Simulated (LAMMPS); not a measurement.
Size series of Si (diamond structure), shape sphere, heated in steps, far faster than in a furnace, so melting can set in too late. The energy above bulk is that of the particle as cut from the crystal, at 0 K before heating; all three rearrange to a lower energy once heated.

Model: classical MD, pair style meam/spline, file Si_2.meam.spline; code LAMMPS.

| atoms | melting temperature | energy above bulk | surface mobile from |
|---|---|---|---|
| 87 | - | 0.759 eV/atom | 1164 K |
| 175 | about 1390 K (steps of 51 K) | 0.558 eV/atom | 1265 K |
| 705 | about 1700 K (steps of 51 K) | 0.362 eV/atom | 1569 K |

Caution (1 of the 3 rows): the potential energy dips on heating as the particle rearranges, so no melting point is read from it. This 87-atom particle is already disordered at the first heating step, so its surface temperature is that of a disordered cluster, not of a crystal.
